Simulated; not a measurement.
**Ag₂S in the anti-fluorite structure (space group Fm-3m, No. 225; a model cell, its experimental status unchecked)**

```
Ag2S
1.0
    0.00000     3.09564     3.09564
    3.09564     0.00000     3.09564
    3.09564     3.09564     0.00000
S Ag
1 2
Direct
  0.00000   0.00000   0.00000
  0.25000   0.25000   0.25000
  0.75000   0.75000   0.75000
```

All numbers come from r2SCAN (plane waves to 500 eV, PAW, without spin-orbit coupling). k-mesh 9×9×9 (Γ-centred); smearing 0.05 eV (Fermi–Dirac).

| Quantity | Value |
|---|---|
| Volume per atom | 19.78 Å³ |
| Density | 6.94 g/cm³ |
| Band gap | zero |
| Total energy | -5371.303 eV/atom (σ→0; compares only within this code and set-up) |

Stability against distortions was not tested. The final runs are not spin-polarised. This is not the structure that Ag2S has at room temperature and ambient pressure. A zero or small gap of Ag2S can be the functional's error rather than a property of the material.

The program is a quantum-chemistry and plane-wave code.
